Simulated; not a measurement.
Starting structure for H on the 1x1 (101) surface of tetragonal ZrO2 (a metastable polymorph) (cut with top plane O), one in a 2x1 cell, started at the site 'bridge O-O (span 4.1 Å)'.

```yaml
crystal:
  lattice:
    - [7.24210, 0.00000, 0.00000]
    - [0.00000, 6.40475, 0.00000]
    - [0.00000, 0.00000, 27.00000]
  atoms:
    - { symbol: O, position: [0.25000, 0.49467, 0.35904] }
    - { symbol: O, position: [0.75000, 0.49467, 0.35904] }
    - { symbol: O, position: [0.00000, 0.06303, 0.36570] }
    - { symbol: O, position: [0.50000, 0.06303, 0.36570] }
    - { symbol: Zr, position: [0.00000, 0.67594, 0.39502] }
    - { symbol: Zr, position: [0.50000, 0.67594, 0.39502] }
    - { symbol: Zr, position: [0.25000, 0.20095, 0.38846] }
    - { symbol: Zr, position: [0.75000, 0.20095, 0.38846] }
    - { symbol: O, position: [0.25000, 0.82368, 0.41356] }
    - { symbol: O, position: [0.75000, 0.82368, 0.41356] }
    - { symbol: O, position: [0.00000, 0.38992, 0.42596] }
    - { symbol: O, position: [0.50000, 0.38992, 0.42596] }
    - { symbol: O, position: [0.25000, 0.16448, 0.46710] }
    - { symbol: O, position: [0.75000, 0.16448, 0.46710] }
    - { symbol: O, position: [0.00000, 0.72735, 0.47622] }
    - { symbol: O, position: [0.50000, 0.72735, 0.47622] }
    - { symbol: Zr, position: [0.00000, 0.35134, 0.50311] }
    - { symbol: Zr, position: [0.50000, 0.35134, 0.50311] }
    - { symbol: Zr, position: [0.25000, 0.87009, 0.49689] }
    - { symbol: Zr, position: [0.75000, 0.87009, 0.49689] }
    - { symbol: O, position: [0.25000, 0.49408, 0.52378] }
    - { symbol: O, position: [0.75000, 0.49408, 0.52378] }
    - { symbol: O, position: [0.00000, 0.05695, 0.53290] }
    - { symbol: O, position: [0.50000, 0.05695, 0.53290] }
    - { symbol: O, position: [0.25000, 0.83151, 0.57404] }
    - { symbol: O, position: [0.75000, 0.83151, 0.57404] }
    - { symbol: O, position: [0.00000, 0.39775, 0.58644] }
    - { symbol: O, position: [0.50000, 0.39775, 0.58644] }
    - { symbol: Zr, position: [0.00000, 0.02048, 0.61154] }
    - { symbol: Zr, position: [0.50000, 0.02048, 0.61154] }
    - { symbol: Zr, position: [0.25000, 0.54549, 0.60498] }
    - { symbol: Zr, position: [0.75000, 0.54549, 0.60498] }
    - { symbol: O, position: [0.25000, 0.15840, 0.63430] }
    - { symbol: O, position: [0.75000, 0.15840, 0.63430] }
    - { symbol: O, position: [0.00000, 0.72676, 0.64096] }
    - { symbol: O, position: [0.50000, 0.72676, 0.64096] }
    - { symbol: H, position: [0.12500, 0.44258, 0.67133] }
```

The numbers are results of PBE (plane waves to 420 eV, PAW), not measurements.

Slab: 37 atoms, 7.6 Å thick at the start under the adsorbate (thin: gaps and levels are the slab's own); k 3x3x1, smearing 0.01 eV, dipole-corrected; 16 atoms held, the rest relaxed; no symmetry held; spin-polarised, no spin-orbit, no U, no dispersion correction. Held atoms (counted from 1): 1, 2, 3, 4, 5, 6, 7, 8, 9, 10, 11, 12, 13, 14, 15, 16.

Which atoms move most when this structure relaxes, how far, and what energy is gained?

the energy falls by 1.29 eV. The run ends with a moment of 1.0 μB a cell. At the end it is bonded to O. In PBE it is, or lies within 0.03 eV of, the lowest of the starts that converged. Moves over a fifth of the largest (Å, atoms counted from 1):

```tsv
atom	Δx	Δy	Δz
H37	-1.16	2.00	0.45
```

Path of the relaxation:

```csv
step,E − E_final (eV),largest force component (eV/Å)
1,1.291,0.333
5,1.184,0.128
8,1.063,0.240
13,0.464,1.024
16,0.216,0.421
20,0.142,0.797
24,0.016,0.271
28,0.000,0.028
```
